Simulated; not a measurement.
Structure of molten Hf18O39La2 (periodic cell): The frame is taken from the liquid, at a set temperature of 3300 K (mean kinetic temperature of the stretch 3393 K), run with the CHGNet potential and a short-range wall. O atoms were pushed apart under 1.9 Å during the dynamics, to hinder bonds among them. The volume is set by the preparation, not predicted. It is a model cell: composition and starting density were chosen by hand, and all elements were melted together. The stretch lasted under a few ps.

```
CELL_PARAMETERS angstrom
      9.20781     0.00000     0.00000
      0.00000     9.20781     0.00000
      0.00000     0.00000     9.20781
ATOMIC_POSITIONS crystal
  Hf 0.41152 0.63907 0.53590
  Hf 0.58791 0.19009 0.79811
  Hf 0.38305 0.28107 0.12303
  Hf 0.73146 0.71214 0.46978
  Hf 0.51754 0.26469 0.46311
  Hf 0.92817 0.57788 0.09249
  Hf 0.61892 0.61421 0.18730
  Hf 0.29665 0.07746 0.60836
  Hf 0.09651 0.82355 0.37366
  Hf 0.08761 0.77905 0.75952
  Hf 0.83609 0.42001 0.71570
  Hf 0.16039 0.05900 0.00582
  Hf 0.84348 0.95315 0.11167
  Hf 0.22530 0.40669 0.77419
  Hf 0.26079 0.63702 0.01974
  Hf 0.87058 0.21095 0.26004
  Hf 0.48232 0.94178 0.24309
  Hf 0.92623 0.01730 0.62990
  O  0.88712 0.81830 0.56741
  O  0.05110 0.68171 0.92679
  O  0.76291 0.21652 0.45376
  O  0.34659 0.41413 0.94959
  O  0.84792 0.52446 0.50091
  O  0.55988 0.75449 0.60335
  O  0.12634 0.66514 0.20881
  O  0.46444 0.13546 0.96105
  O  0.50288 0.74275 0.35705
  O  0.00759 0.97688 0.81808
  O  0.21866 0.65196 0.44032
  O  0.19504 0.16329 0.80668
  O  0.29700 0.89976 0.39615
  O  0.71023 0.00982 0.78567
  O  0.81379 0.71855 0.27132
  O  0.96123 0.12861 0.02727
  O  0.10895 0.55620 0.67223
  O  0.39691 0.28251 0.68490
  O  0.58053 0.11677 0.30104
  O  0.66928 0.38824 0.87657
  O  0.27510 0.27143 0.44741
  O  0.05977 0.88743 0.13942
  O  0.71345 0.12224 0.12405
  O  0.51252 0.43016 0.22956
  O  0.37691 0.60859 0.75658
  O  0.01681 0.31751 0.64281
  O  0.29614 0.84154 0.63370
  O  0.88673 0.40976 0.22406
  O  0.42988 0.69750 0.13190
  O  0.05648 0.04503 0.45959
  O  0.31121 0.06980 0.15835
  O  0.51692 0.05136 0.62108
  O  0.82475 0.97926 0.32805
  O  0.23703 0.87989 0.88377
  O  0.98478 0.44687 0.91289
  O  0.17718 0.37641 0.12600
  O  0.64594 0.85052 0.15377
  O  0.57459 0.45307 0.52924
  O  0.70561 0.63212 0.96847
  La 0.09378 0.42956 0.40832
  La 0.55605 0.77277 0.85070
```

Method: PBE, scalar-relativistic without spin-orbit coupling (plane waves to 420 eV, PAW). Sampling: the zone centre alone; Fermi-Dirac width 0.1 eV; no spin polarisation.

### Question
What static pressure (without the ions' kinetic part) does the frame have on this sampling and cutoff?

### Answer
25.9 kbar

### Question
Which atoms bear the largest forces, and how large is the r.m.s. force component?

### Answer
Hf18 (6.49 eV/Å along [-0.60, 0.79, -0.11]), Hf16 (6.00 eV/Å along [-0.64, -0.76, 0.11]), O24 (5.78 eV/Å along [0.86, 0.32, 0.40]), O37 (5.39 eV/Å along [-0.88, 0.15, 0.45]), Hf10 (5.32 eV/Å along [0.78, -0.03, -0.63]), O38 (4.61 eV/Å along [0.33, -0.50, -0.80]), O47 (4.47 eV/Å along [-0.47, 0.05, -0.88]), O27 (4.14 eV/Å along [0.91, -0.40, 0.12]). The r.m.s. component is 1.84 eV/Å.
